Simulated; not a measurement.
Take HfO2 in the CdI2 type structure (space group P-3m1, No. 164; a hypothetical phase, not in the database extracts checked; layered, stacked along the Cartesian z axis) as the base.

```yaml
crystal:
  lattice:
    - [3.22663, 0.00000, 0.00000]
    - [-1.61331, 2.79434, 0.00000]
    - [0.00000, 0.00000, 4.55621]
  atoms:
    - { symbol: Hf, position: [0.00000, 0.00000, 0.00000] }
    - { symbol: O, position: [0.33333, 0.66667, 0.21083] }
    - { symbol: O, position: [0.66667, 0.33333, 0.78917] }
```

The other end (x = 1) is TiO2 in the CdI2 type structure (space group P-3m1, No. 164; a hypothetical phase, not in the database extracts checked; layered, stacked along the Cartesian z axis): 11.50 Å³/atom, gap 2.91 eV; this end may not be an ambient phase.

The values are results of Kohn–Sham DFT with the r2SCAN+rVV10 functional, run with PAW and 500 eV plane waves, spin-orbit coupling left out, not measurements.

Base values:

The band gap is 4.92 eV.

Now apply this change: a fraction x = 0.5 of the Hf sites is given to Ti, ordered in a cell of 12 atoms (starting symmetry P2_1/m) and fully relaxed.

Tabulated Pauling electronegativity and covalent radius: Hf 1.30, 1.75 Å; Ti 1.54, 1.60 Å.

Starting cell:

```
CELL_PARAMETERS angstrom
     -3.13825     0.00000     0.00000
      0.00000     0.00000    -4.43141
      0.00000   -10.87122     0.00000
ATOMIC_POSITIONS crystal
  Ti 0.00000 0.00000 0.00000
  Ti 0.50000 0.00000 0.75000
  Hf 0.00000 0.00000 0.50000
  Hf 0.50000 0.00000 0.25000
  O  0.00000 0.78917 0.83333
  O  0.50000 0.78917 0.58333
  O  0.00000 0.78917 0.33333
  O  0.50000 0.78917 0.08333
  O  0.50000 0.21083 0.91667
  O  0.00000 0.21083 0.66667
  O  0.50000 0.21083 0.41667
  O  0.00000 0.21083 0.16667
```

Problem. Predict the new mean first-shell distances.

Solution. The mean first-shell distances comes out as Hf–O 2.083 Å (end compound 2.096 Å), Ti–O 1.990 Å (end compound 1.962 Å).

Problem. How does this affect the gap character?

Solution. The gap character (in this cell's own zone, which can be folded) comes out as indirect, k = (0, 0.182, 0) in the run's primitive reciprocal basis → Y₂.

Problem. What does the calculation give for the mixing energy after the change?

Solution. The mixing energy amounts to +27 meV/atom (against an end that may be hypothetical).

Problem. How does this affect the band gap?

Solution. The band gap shrinks by 1.64 eV (4.92 eV → 3.28 eV).

These are small ordered cells, not random alloys; other orderings at the same x differ. With Hf present, leaving out spin-orbit coupling can change the band edges. Stability against distortions was not tested. All final runs are without spin polarisation. k-point labels follow each cell's own Brillouin zone.
